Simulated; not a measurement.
Step 4 of a relaxation of a melt-quenched model of amorphous Ti₂₀O₄₃Al₂. It is a model cell: composition and starting density were chosen by hand, and all elements were melted together.

```
Al2Ti20O43
1.0
    9.17309    -0.09072     0.29408
   -0.09072     9.04233     0.06601
    0.29408     0.06601     9.35273
Ti O Al
20 43 2
Direct
  0.93030   0.94543   0.90982
  0.58340   0.20497   0.58792
  0.16559   0.28823   0.40425
  0.31147   0.41855   0.06711
  0.62095   0.89355   0.80852
  0.19643   0.03069   0.60705
  0.42032   0.10333   0.26661
  0.70835   0.91809   0.20151
  0.70696   0.21630   0.00198
  0.06351   0.96423   0.28255
  0.15997   0.67872   0.46678
  0.81907   0.84617   0.53183
  0.07782   0.70142   0.08443
  0.30828   0.74257   0.79473
  0.07723   0.25015   0.81896
  0.64694   0.57075   0.09289
  0.94953   0.61281   0.75664
  0.54740   0.51762   0.78881
  0.79939   0.23577   0.35986
  0.42432   0.14351   0.88030
  0.57143   0.20185   0.39289
  0.83483   0.94721   0.35591
  0.76610   0.53393   0.71999
  0.24360   0.25254   0.93855
  0.50667   0.13850   0.08456
  0.79372   0.43122   0.36773
  0.39437   0.17088   0.69396
  0.62287   0.94943   0.59402
  0.63217   0.11851   0.81378
  0.33475   0.89520   0.62213
  0.24748   0.00533   0.21968
  0.78533   0.20453   0.55401
  0.90039   0.16428   0.90898
  0.50782   0.72104   0.70522
  0.06760   0.92289   0.49508
  0.29422   0.13435   0.44960
  0.13906   0.48071   0.44087
  0.62631   0.66193   0.92344
  0.52972   0.92510   0.30947
  0.29665   0.29847   0.23498
  0.94757   0.71412   0.93116
  0.98724   0.92743   0.09941
  0.10253   0.01006   0.79987
  0.35049   0.69966   0.44186
  0.45530   0.53257   0.14333
  0.14577   0.68579   0.68754
  0.83776   0.86807   0.73617
  0.34826   0.54740   0.85269
  0.22829   0.77229   0.98057
  0.75491   0.39970   0.05696
  0.72322   0.93752   0.98720
  0.14040   0.50997   0.09618
  0.76151   0.13645   0.17777
  0.01876   0.43750   0.81868
  0.43258   0.93161   0.88085
  0.92088   0.66165   0.53953
  0.11033   0.23541   0.62310
  0.57252   0.41844   0.60193
  0.66955   0.70911   0.47570
  0.08848   0.74937   0.28282
  0.52796   0.34849   0.91041
  0.01199   0.18768   0.32865
  0.73792   0.71985   0.18377
  0.49645   0.80919   0.51478
  0.74410   0.53394   0.52547
```

Computed with PBE, scalar-relativistic without spin-orbit coupling (plane waves to 420 eV, PAW). Sampling: the zone centre alone; Fermi-Dirac width 0.02 eV; no spin polarisation.

What forces act on the atoms?


```csv
atom,Fx,Fy,Fz
Ti1,0.05,0.20,-0.13
Ti2,0.05,-0.07,0.02
Ti3,0.03,0.02,0.00
Ti4,0.11,0.04,-0.10
Ti5,-0.12,0.03,-0.01
Ti6,-0.05,0.05,0.15
Ti7,-0.30,0.08,-0.13
Ti8,-0.04,-0.04,-0.04
Ti9,0.16,-0.06,-0.23
Ti10,-0.02,0.05,-0.08
Ti11,0.13,-0.06,0.03
Ti12,-0.14,0.10,0.05
Ti13,0.12,-0.12,0.02
Ti14,0.05,0.10,0.02
Ti15,0.00,-0.15,0.13
Ti16,0.04,-0.20,0.04
Ti17,0.06,-0.07,0.07
Ti18,0.19,-0.22,-0.19
Ti19,0.09,0.16,-0.21
Ti20,-0.15,-0.01,0.03
O21,0.09,-0.01,0.15
O22,0.00,0.00,0.02
O23,0.00,-0.04,0.15
O24,-0.03,-0.03,-0.09
O25,-0.19,-0.09,0.33
O26,0.00,-0.05,0.05
O27,0.05,0.02,0.00
O28,0.12,0.12,0.11
O29,0.02,0.11,-0.11
O30,-0.03,0.02,0.02
O31,0.10,-0.01,-0.02
O32,-0.12,-0.11,0.07
O33,0.02,-0.09,0.02
O34,-0.02,-0.10,0.02
O35,-0.07,-0.09,0.02
O36,0.09,0.02,-0.10
O37,0.04,0.08,0.01
O38,-0.01,0.12,-0.08
O39,0.04,0.05,0.00
O40,0.07,-0.06,0.06
O41,-0.02,-0.10,0.01
O42,0.01,-0.01,0.11
O43,0.04,-0.04,-0.03
O44,-0.25,-0.12,-0.06
O45,0.03,0.00,-0.02
O46,0.00,0.01,-0.06
O47,-0.02,-0.06,-0.10
O48,-0.07,0.07,0.01
O49,-0.02,0.05,0.01
O50,-0.05,0.26,0.07
O51,0.06,-0.08,-0.02
O52,-0.11,0.05,0.05
O53,0.08,0.03,0.11
O54,-0.05,0.25,-0.03
O55,-0.09,-0.06,-0.04
O56,0.13,0.06,0.06
O57,0.05,-0.01,-0.04
O58,-0.11,-0.04,0.14
O59,0.03,0.06,0.02
O60,-0.02,0.01,-0.03
O61,-0.14,0.10,-0.05
O62,-0.01,-0.05,-0.05
O63,0.06,-0.02,0.11
Al64,0.03,0.01,-0.10
Al65,-0.02,-0.06,-0.16
```
(forces in eV/Å)
